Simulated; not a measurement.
## (GaSb)10/(InSb)4 zinc blende (110) superlattice on InSb (the substrate's cell is 0.3 % off cubic on its mesh, so the two in-plane strains differ)

A (110) superlattice of 10 layers of GaSb and 4 of InSb (both in the zinc blende type), in-plane lattice that of InSb; the cell holds Ga10Sb14In4; the substrate's cell, relaxed on its own mesh, departs from cubic by 0.3 %.

These are PBE (plane waves to 420 eV, PAW) values and carry that method's errors. No spin–orbit coupling; with elements this heavy it can move edges by tenths of an eV. Its k-point mesh 7×5×1, Fermi–Dirac width 0.01 eV.

period: 30.74 Å
in-plane lattice vector: 4.696 Å
strain of bulk GaSb held on this lattice, in plane and along the normal: +6.87 and +6.59 %, then -3.07 %
PBE gap of the superlattice over the mesh and listed points off it: closed, bands overlapping by 0.2 eV

```
CELL_PARAMETERS angstrom
      4.69647     0.00000     0.00000
      0.00000     6.62475     0.00000
      0.00000     0.00000    30.73595
ATOMIC_POSITIONS crystal
  Ga 0.00000 0.00340 0.99905
  Sb 0.50000 0.23570 0.99945
  Ga 0.50000 0.49980 0.06788
  Sb 0.00000 0.73835 0.06740
  Ga 0.00000 0.99962 0.13692
  Sb 0.50000 0.24015 0.13730
  Ga 0.50000 0.49993 0.20681
  Sb 0.00000 0.73994 0.20652
  Ga 0.00000 0.00004 0.27609
  Sb 0.50000 0.24034 0.27636
  Ga 0.50000 0.50004 0.34589
  Sb 0.00000 0.74034 0.34562
  Ga 0.00000 0.99993 0.41517
  Sb 0.50000 0.23994 0.41546
  Ga 0.50000 0.49962 0.48506
  Sb 0.00000 0.74015 0.48468
  Ga 0.00000 0.99980 0.55410
  Sb 0.50000 0.23835 0.55459
  Ga 0.50000 0.50340 0.62293
  Sb 0.00000 0.73570 0.62253
  In 0.00000 0.00971 0.69589
  Sb 0.50000 0.26529 0.69501
  In 0.50000 0.51338 0.77207
  Sb 0.00000 0.76435 0.77326
  In 0.00000 0.01338 0.84991
  Sb 0.50000 0.26435 0.84872
  In 0.50000 0.50971 0.92609
  Sb 0.00000 0.76529 0.92697
```
